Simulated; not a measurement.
Abridged output:

```
Relaxation: its limit of steps is 50 (relax.max_steps)
Pseudopotential: Mg, paw, valence charge 10
Pseudopotential: Sn, paw, valence charge 14
Crystal: 3 atoms, lattice volume = 81.200 Å³
Basis set: ecut = 420 eV, 1551 PW (Γ), exchange–correlation on 72×72×72 points (8 copies of the dense FFT grid, shifted against one another)
Bands: 21, of which v1, the nominal top of the filled ones, is band 17 counted from 1 (16 counted from 0)
Symmetry: 16 space group operations
k-points: 288 of 3375
Functional: x = pbe(κ = 0.804, μ = 0.2195149727645171), c = pbe(β = 0.06672455060314922)
SCF iter   1: F=—  HF=-9872.391841 eV  |F-HF|=—  |Δ(HF+E_count)|=         —  Δρ=3.00e-3  dr2=1.81e-2  ethr=1.77e-3  ⟨swp⟩=6.1  Hψ=30129  notcnv=0
SCF iter   2: F=—  HF=-9872.389181 eV  |F-HF|=—  |Δ(HF+E_count)|=   2.66e-3  Δρ=2.15e-3  dr2=9.77e-3  ethr=5.32e-5  ⟨swp⟩=1.1  Hψ=8479  notcnv=0
SCF 1 converged in 10 iterations: F = -9872.387067 eV  dr2 = 4.68e-12
relax step   1: F+E_penalty+E_count = -9872.38706725 eV  Δ(F+E_penalty+E_count) = +0.000e0 eV  max|allowed force component| = 3.238e-17 eV/Å  Δτ_max = 0.0000 Å  (10 SCF iters, accepted)
SCF converged after 10 iterations
Free energy (F): -9872.387067 eV
Internal energy: -9872.375138 eV  (E = F + TS)
E sigma→0 (E₀):  -9872.381102 eV
Entropy (-TS):   -0.011930 eV (-3.977 meV/atom)
Fermi energy:    6.503109 eV
--- Forces (eV/Å), atoms counted from 1 ---
  atom   1  Mg     0.00000000     0.00000000    -0.00000000
  atom   2  Mg    -0.00000000     0.00000000     0.00000000
  atom   3  Sn     0.00000000    -0.00000000    -0.00000000
--- Stress (GPa, compression-positive) ---
       -0.578732       0.000000      -0.000000
        0.000000      -0.578732      -0.000000
       -0.000000      -0.000000      -1.655775
  P = ⅓ Tr σ = -0.9377 GPa (-9.377 kbar)
--- Relaxed structure (1 steps of the walk, 1 accepted, 0 SCFs on fresh bases) ---
  atoms:
    - { symbol: Mg, position: [0.25000000000000006, 0.25000000000000006, 0.24999999999999994] }
    - { symbol: Mg, position: [0.7500000000000001, 0.7500000000000001, 0.7500000000000001] }
    - { symbol: Sn, position: [0.0, 0.0, 0.0] }
```

Q: What was computed, and what are the main results?

A: Mg2Sn, 3 atoms in the cell, with PBE (PAW; 420 eV plane waves; no spin-orbit coupling). The last SCF converged to F = -9872.387067 eV, or -3290.7957 eV per atom, at a pressure of -0.94 GPa. The total energy compares only with runs of the same code, potentials and settings.

The cells carry an imposed strain or load. Stability against distortions was not tested. The cell was made from Mg2Sn (space group Fm-3m, No. 225) by this change: uniaxial strain ε_zz = +2.50 %.

Keys are those of the program.
